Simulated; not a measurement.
# Effect of 5 layers on CuCl

Consider CuCl in the zinc blende structure (space group F-43m, No. 216; a = 5.357 Å). Axes: x, y, z lie along the cube axes.

One thing is altered: a free-standing slab of 5 layers (10 atoms, 2 a layer) is cut normal to [110], with 15 Å of vacuum and the in-plane cell held at bulk.

Calculations: r2SCAN (plane waves to 500 eV, PAW, no SOC). Γ-centred 9×6×1 mesh, Fermi–Dirac width 0.05 eV, for the changed cell.

| quantity | base | changed | shift |
|---|---|---|---|
| layer's space group (with vacuum) | – | Pmm2 (No. 25) | – |
| shortest interatomic distance | 2.320 Å | 2.231 Å | -0.089 Å |
| band gap | 0.97 eV | 1.47 eV | +0.50 eV |
| gap character | – | direct at Γ | – |
| valence-band top at Γ (three highest levels, from the VBM) | 0.00, 0.00, 0.00 eV | 0.00, -0.04, -0.24 eV | – |
| excess energy per area of both faces (slab less bulk energy over the cell's area: twice a surface energy) | – | 0.15 J/m² | – |
| thickness between the outermost nuclei | – | 7.98 Å | – |
| change of the spacing d12 from its bulk value of 1.894 Å | – | -19.4 % | – |
| change of the spacing d23 from its bulk value of 1.894 Å | – | +3.5 % | – |

Cost of the whole job for the changed cell (relaxation, final SCF and bands): very roughly 25 core-minutes.

The excess energy carries the mismatch between the slab's and the bulk's meshes. No phonon test of stability was made. No Hubbard U is applied. The final runs are not spin-polarised. Labels are those of the standard path for the cell's own space group.

The program is a quantum-chemistry and plane-wave code.
